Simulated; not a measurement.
The parent structure is Os in the hcp (Mg type) structure (space group P6_3/mmc, No. 194; relaxed with 0.1 eV smearing).

```
Os
1.0
    2.75433     0.00000     0.00000
   -1.37717     2.38532     0.00000
    0.00000     0.00000     4.34739
Os
2
Direct
  0.66667   0.33333   0.75000
  0.33333   0.66667   0.25000
```

Cartesian axes are those of the cell as printed.

The values are results of PBE, PAW, 420 eV (no spin-orbit coupling), not measurements.

Before the change:

- Shortest interatomic distance: 5.090 bohr

Now apply this change: tensor shear ε_xz = +2.00 % (engineering shear γ = 0.0400); the atoms relax in the strained cell.

Q: What happens to the energy relative to the base, stress and shortest interatomic distance?

A: The energy increases by 18 meV/atom; the stress (xx, yy, zz, yz, xz, xy; compression positive) comes out as (0.4, 0.3, 1.1, 0.0, -10.1, 0.0) GPa; the shortest interatomic distance shrinks by 0.081 bohr (5.090 bohr → 5.009 bohr).

Whether these cells are dynamically stable was not tested. The final runs are not spin-polarised.
